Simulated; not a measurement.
The parent structure is VN in the rock salt structure (space group Fm-3m, No. 225; a = 4.119 Å; ferromagnetic; relaxed with 0.1 eV smearing). Axes: x, y, z lie along the cube axes.

Method: r2SCAN (PAW, spin-orbit coupling left out), earlier PAW set.

Before the change:

The magnetic state is ferromagnetic. The shortest interatomic distance is 2.060 Å.

Modification: uniaxial strain ε_zz = −0.15 %, all other strain components held at zero; the atoms relax in the strained cell.

Question: Predict the new magnetic state.

Answer: The magnetic state stays ferromagnetic.

Question: What happens to the shortest interatomic distance?

Answer: The shortest interatomic distance drops by 0.003 Å (2.060 Å → 2.057 Å).

Question: How does this affect the stress?

Answer: The stress (xx, yy, zz, yz, xz, xy; compression positive) amounts to (0.1, 0.1, 0.7, 0.0, 0.0, 0.0) GPa.

The magnetic state is the one reached from the starting moments; the real material's order can differ, and small cells can't hold many antiferromagnetic ones. Whether these cells are dynamically stable was not tested. Starting moments died away, wholly or in part, for the base; another magnetic solution may exist.
